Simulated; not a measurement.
## Band offsets of GaN against BAs

Offsets in eV, GaN less BAs, by the potential line-up in superlattices of n layers of BAs and m of GaN; lattices are PBE's; HSE06 edges stand on the PBE line-up; where a layer carries a field, the mean of both interfaces. Materials are held in the type named, stable or not. GaN is stretched in plane to the lattice of BAs and relaxed along the normal, so these aren't offsets of unstrained GaN. "Left-cation" means that B is the cation at both interfaces.

In PBE the conduction edge of the stretched GaN falls below the valence edge of BAs, a result of PBE's small gaps. Charge can then pass between the layers and shift the line-up, on which the HSE06 offsets rest too. Rows 2 and 3 differ only in layer thickness, and their spread shows that the offsets aren't converged with it.

Values marked by level come from PBE (plane waves to 420 eV, PAW); HSE06 (plane waves to 420 eV, PAW). Geometries and values that name no level are of the first. Spin–orbit coupling is left out; PBE gaps are too small against experiment. HSE06 ran on meshes of its own (6×6×4, 6×6×5, 9×9×3); its edges and gaps are taken over the mesh and over extra points off it, mostly where PBE has its edges.

| type and plane | in-plane lattice | n/m | interfaces | ΔEv PBE | ΔEc PBE | ΔEv HSE06 | ΔEc HSE06 |
|---|---|---|---|---|---|---|---|
| (1) zinc blende (001) | BAs | 6/6 | left-cation | -1.00 | -1.29 | -1.40 | -1.18 |
| (2) zinc blende (111) | BAs | 4/5 | plain | -0.92 | -1.47 | -1.32 | -1.39 |
| (3) zinc blende (111) | BAs | 5/4 | plain | -1.03 | -1.58 | -1.43 | -1.50 |
